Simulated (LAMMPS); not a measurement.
LAMMPS 22 Jul 2025, classical MD, Stillinger-Weber (CdTe.sw): CdTe, 1728 atoms.

* **task**: MD, nve
* **potential**: Stillinger-Weber, CdTe.sw
* **copies of the repeat unit**: 6×6×6
* **shape (slab and sphere leave vacuum in the box)**: bulk
* **steps**: 2000
* **timestep**: 1 fs
* **thermo**: 50
* **newton**: on (default)
* **atom_modify sort (bins of 2 Å where set)**: 1000 (default)
* **comm_style**: brick (default)
* **box**: 38.9 × 38.9 × 38.9 Å
* **start**: generated zinc blende lattice, warmed in an untimed run

All runs start from one configuration, warmed at this fixed volume for 1000 steps under a thermostat at 600 K. The run at a skin of 2 Å has a mean temperature of 585 K and a mean pressure of 0.8 GPa.

Each setting ran once; only counts and results are compared.

With neigh_modify every 1 delay 0 check yes, skins of 0.1, 0.3, 0.5, 1, 1.5, 2, 3 Å were run. Further schedules:
- skin 0.3 Å, every 1 delay 10 check yes
- skin 1 Å, every 100 delay 0 check no
- skin 2 Å, every 10 delay 0 check yes
- skin 1 Å, every 20 delay 0 check no
- skin 1 Å, every 1 delay 10 check yes
- skin 1 Å, every 10 delay 0 check yes
- skin 2 Å, every 20 delay 0 check no

A schedule rebuilds too seldom if it shows a dangerous build, rebuilds less often than the check at every step does at that skin, or fails.

Which schedules rebuild too seldom by this rule, and how do rebuilds depend on the skin?

With the check at every step the rebuilds are 324 at 0.1 Å, 112 at 0.3 Å, 68 at 0.5 Å, 31 at 1 Å, 17 at 1.5 Å, 8 at 2 Å, 0 at 3 Å. Too seldom: skin 1 Å, every 100 delay 0 check no (20 rebuilds against 31), and, by a little, skin 1 Å, every 10 delay 0 check yes (29 against 31).

```
setting                                 rebuilds  dangerous builds  list entries an atom  change of the total energy (meV/atom)
--------------------------------------  --------  ----------------  --------------------  -------------------------------------
skin 0.1 Å, every 1 delay 0 check yes        324                 —                  10.7                            under 0.001
skin 0.3 Å, every 1 delay 0 check yes        112                 —                  14.8                            under 0.001
skin 0.5 Å, every 1 delay 0 check yes         68                 —                  16.3                            under 0.001
skin 1 Å, every 1 delay 0 check yes           31                 —                  25.1                            under 0.001
skin 1.5 Å, every 1 delay 0 check yes         17                 —                  28.0                            under 0.001
skin 2 Å, every 1 delay 0 check yes            8                 —                  31.4                            under 0.001
skin 3 Å, every 1 delay 0 check yes            0                 —                  46.3                            under 0.001
skin 0.3 Å, every 1 delay 10 check yes       112                 0                  14.8                            under 0.001
skin 1 Å, every 100 delay 0 check no          20       not counted                  25.0                            under 0.001
skin 2 Å, every 10 delay 0 check yes           8                 0                  31.4                            under 0.001
skin 1 Å, every 20 delay 0 check no          100       not counted                  25.0                            under 0.001
skin 1 Å, every 1 delay 10 check yes          31                 0                  25.1                            under 0.001
skin 1 Å, every 10 delay 0 check yes          29                 0                  25.1                            under 0.001
skin 2 Å, every 20 delay 0 check no          100       not counted                  31.4                            under 0.001
```

Where the energy changes as in the checked runs, the late rebuilds cost nothing that shows in this run. List entries are as LAMMPS prints them (Ave neighs/atom).
